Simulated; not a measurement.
Electronic density of states of amorphous Ge₂₄S₄₈, density 2.75 g/cm³, on a 2×2×2 Γ-centred mesh with a Gaussian width of 0.1 eV; energies count from the Fermi level, whose place inside the gap is arbitrary. Cell and mesh are small, so fine structure isn't converged. Method: PBE, scalar-relativistic without spin-orbit coupling (plane waves to 420 eV, PAW). Sampling: a 2×2×2 Γ-centred mesh; Fermi-Dirac width 0.05 eV; no spin polarisation.

It comes from a melt-quench run on a machine-learned potential (CHGNet), relaxed afterwards by DFT. The hot cell started wider than the set density and was brought back towards it in steps. It is the lowest in DFT energy of 4 quenches. It is a model cell: composition and starting density were chosen by hand, and all elements were melted together. No dispersion term was used. Its density started from a set value of 2.75 and ended at 2.75 g/cm³. Cooling (nominally 86 K/ps over its main leg) ran many orders faster than in experiment, which tends to leave more defects and strain. A cell of this size samples the disorder only roughly. The volume was held where the preparation left it and the shape relaxed, at a PBE pressure of 0.8 GPa. Stress components on the final sampling reach 0.8 GPa.

```
E - EF (eV)  states/(eV atom)
-----------  ----------------
-12.00                   0.07
-11.90                   0.26
-11.80                   0.20
-11.70                   0.12
-11.60                   0.28
-11.50                   0.28
-11.40                   0.30
-11.30                   0.14
-11.20                   0.01
-11.10                   0.00
-11.00                   0.00
-10.90                   0.00
-10.80                   0.00
-10.70                   0.00
-10.60                   0.00
-10.50                   0.00
-10.40                   0.00
-10.30                   0.00
-10.20                   0.00
-10.10                   0.00
-10.00                   0.00
-9.90                    0.00
-9.80                    0.02
-9.70                    0.10
-9.60                    0.14
-9.50                    0.15
-9.40                    0.26
-9.30                    0.23
-9.20                    0.14
-9.10                    0.10
-9.00                    0.18
-8.90                    0.28
-8.80                    0.27
-8.70                    0.21
-8.60                    0.22
-8.50                    0.24
-8.40                    0.24
-8.30                    0.23
-8.20                    0.21
-8.10                    0.27
-8.00                    0.32
-7.90                    0.32
-7.80                    0.31
-7.70                    0.29
-7.60                    0.30
-7.50                    0.27
-7.40                    0.26
-7.30                    0.27
-7.20                    0.23
-7.10                    0.19
-7.00                    0.11
-6.90                    0.07
-6.80                    0.14
-6.70                    0.07
-6.60                    0.01
-6.50                    0.00
-6.40                    0.00
-6.30                    0.01
-6.20                    0.10
-6.10                    0.22
-6.00                    0.33
-5.90                    0.42
-5.80                    0.40
-5.70                    0.39
-5.60                    0.48
-5.50                    0.58
-5.40                    0.63
-5.30                    0.57
-5.20                    0.51
-5.10                    0.53
-5.00                    0.61
-4.90                    0.66
-4.80                    0.62
-4.70                    0.57
-4.60                    0.50
-4.50                    0.49
-4.40                    0.55
-4.30                    0.59
-4.20                    0.64
-4.10                    0.68
-4.00                    0.65
-3.90                    0.66
-3.80                    0.68
-3.70                    0.69
-3.60                    0.72
-3.50                    0.75
-3.40                    0.68
-3.30                    0.60
-3.20                    0.59
-3.10                    0.60
-3.00                    0.59
-2.90                    0.55
-2.80                    0.63
-2.70                    0.74
-2.60                    0.75
-2.50                    0.82
-2.40                    0.87
-2.30                    0.88
-2.20                    0.85
-2.10                    0.88
-2.00                    0.84
-1.90                    0.74
-1.80                    0.65
-1.70                    0.64
-1.60                    0.67
-1.50                    0.61
-1.40                    0.51
-1.30                    0.44
-1.20                    0.39
-1.10                    0.46
-1.00                    0.55
-0.90                    0.61
-0.80                    0.44
-0.70                    0.27
-0.60                    0.19
-0.50                    0.06
-0.40                    0.00
-0.30                    0.00
-0.20                    0.00
-0.10                    0.00
0.00                     0.00
0.10                     0.00
0.20                     0.00
0.30                     0.00
0.40                     0.00
0.50                     0.06
0.60                     0.19
0.70                     0.28
0.80                     0.36
0.90                     0.37
1.00                     0.44
1.10                     0.52
1.20                     0.51
1.30                     0.47
1.40                     0.43
1.50                     0.39
1.60                     0.37
1.70                     0.42
1.80                     0.41
1.90                     0.33
2.00                     0.36
2.10                     0.44
2.20                     0.38
2.30                     0.36
2.40                     0.42
2.50                     0.48
2.60                     0.55
2.70                     0.58
2.80                     0.59
2.90                     0.58
3.00                     0.58
3.10                     0.59
3.20                     0.62
```

The gap on this mesh is 1.17 eV; the broadening fills part of it in the curve.
